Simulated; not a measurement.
Starting structure for N on the (101) surface of alpha cristobalite (a metastable polymorph) (every outer O closed by H; a constructed slab, bottom: O), one in a cell of 44 Å², started at the site 'top H #2'.

Host crystal: alpha cristobalite, with a band gap (PBE, scalar-relativistic without spin-orbit coupling).

```xyz
31
Lattice="5.0830 0.0000 0.0000 0.0000 8.7310 0.0000 0.0000 0.0000 29.0000" Properties=species:S:1:pos:R:3 pbc="T T T"
O      4.2710     1.4910    10.4466
O      0.9755     3.9965    10.4583
Si     4.0535     0.7948    11.9078
O      4.2018     7.9031    11.7427
Si     1.3863     4.7029    11.8996
O      2.5418     1.0563    12.4570
O      2.6709     5.6861    11.6953
O      0.1114     5.5418    12.4230
O      5.0913     1.4276    13.0032
Si     3.8761     6.4819    12.4676
O      1.7076     3.5381    12.9959
Si     1.5151     1.9488    13.3363
O      3.4583     6.7535    14.0110
O      1.8094     1.7361    14.9178
Si     3.3283     6.5399    15.6094
O      3.5897     4.9764    15.9652
Si     1.3626     2.0182    16.4586
O      1.8220     6.9760    16.0344
O      2.5386     2.8358    17.2303
O     -0.0098     2.8777    16.4842
O      4.3594     7.5357    16.3918
Si     3.8535     3.7884    17.0657
O      1.1350     0.5730    17.1991
Si     0.7653     7.7298    17.0113
O      4.1577     4.4227    18.5372
O      0.6940     6.9750    18.4818
H      4.8433     2.2818    10.4111
H      1.7093     3.8264     9.8477
H      4.7643     5.1881    18.5838
H      1.4644     7.0538    19.0639
N      4.7643     5.1881    19.6239
```

These are PBE (plane waves to 420 eV, PAW) values and carry that method's errors.

Model: 31-atom slab, 9.2 Å thick at the start with caps and adatoms under the adsorbate (thin: gaps and levels are the slab's own), 4x3x1 mesh, Fermi-Dirac 0.01 eV, dipole correction, 15 atoms held, the rest relaxed; no symmetry held; spin-polarised, no spin-orbit, no U, no dispersion correction. Held atoms (counted from 1): 1, 2, 3, 4, 5, 6, 7, 8, 9, 10, 11, 12, 13, 27, 28.

### Question
Which atoms move most when this structure relaxes, how far, and what energy is gained?

### Answer
the energy falls by 5.16 eV; the adsorbate took H from the surface, giving HN. The run ends with a moment of 1.0 μB a cell. At the end it is bonded to O. In PBE it is, or lies within 0.03 eV of, the lowest of the starts that converged. Moves over a fifth of the largest (Å, atoms counted from 1):

```csv
atom,Δx,Δy,Δz
H29,-2.30,-1.01,0.57
N31,-1.41,-0.58,-0.12
O18,0.43,-0.01,0.32
O21,0.45,0.06,-0.25
```

Path of the relaxation:

| step | E − E_final (eV) | largest force component (eV/Å) |
|---|---|---|
| 1 | 5.163 | 8.238 |
| 11 | 0.184 | 0.161 |
| 22 | 0.111 | 0.133 |
| 32 | 0.087 | 0.053 |
| 43 | 0.069 | 0.185 |
| 55 | 0.034 | 0.038 |
| 65 | 0.020 | 0.169 |
| 75 | 0.000 | 0.027 |
